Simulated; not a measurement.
Given:

End structure of silicon (100): free slab of 10 atomic planes, H on every dangling bond of both faces:

```yaml
crystal:
  lattice:
    - [7.73575, 0.00000, 0.00000]
    - [0.00000, 3.86787, 0.00000]
    - [0.00000, 0.00000, 31.50000]
  atoms:
    - { symbol: Si, position: [0.34444, 0.00000, 0.30968] }
    - { symbol: Si, position: [0.65556, 0.00000, 0.30968] }
    - { symbol: Si, position: [0.26564, 0.50000, 0.34839] }
    - { symbol: Si, position: [0.73436, 0.50000, 0.34839] }
    - { symbol: Si, position: [0.50000, 0.50000, 0.39673] }
    - { symbol: Si, position: [0.00000, 0.50000, 0.38688] }
    - { symbol: Si, position: [0.50000, 0.00000, 0.43916] }
    - { symbol: Si, position: [0.00000, 0.00000, 0.43106] }
    - { symbol: Si, position: [0.76030, 0.00000, 0.47832] }
    - { symbol: Si, position: [0.23970, 0.00000, 0.47832] }
    - { symbol: Si, position: [0.76030, 0.50000, 0.52168] }
    - { symbol: Si, position: [0.23970, 0.50000, 0.52168] }
    - { symbol: Si, position: [0.00000, 0.50000, 0.56894] }
    - { symbol: Si, position: [0.50000, 0.50000, 0.56084] }
    - { symbol: Si, position: [0.00000, 0.00000, 0.61312] }
    - { symbol: Si, position: [0.50000, 0.00000, 0.60327] }
    - { symbol: Si, position: [0.26564, 0.00000, 0.65161] }
    - { symbol: Si, position: [0.73436, 0.00000, 0.65161] }
    - { symbol: Si, position: [0.34444, 0.50000, 0.69032] }
    - { symbol: Si, position: [0.65556, 0.50000, 0.69032] }
    - { symbol: H, position: [0.27392, 0.00000, 0.26521] }
    - { symbol: H, position: [0.72608, 0.00000, 0.26521] }
    - { symbol: H, position: [0.27392, 0.50000, 0.73479] }
    - { symbol: H, position: [0.72608, 0.50000, 0.73479] }
```

Model: 24-atom slab, 15.2 Å thick at the start with caps and adatoms, 2x4x1 mesh, Fermi-Dirac 0.025 eV, dipole correction, single point; on the structure that PBE left under its start's symmetry; no spin, no spin-orbit, no U.

Q: Predict the gap of the slab on its k-mesh from the program with HSE06, at the PBE geometry.

A: 1.67 eV

Q: Give the highest filled level below the top vacuum level at the level HSE06, at the PBE geometry.

A: 5.35 eV
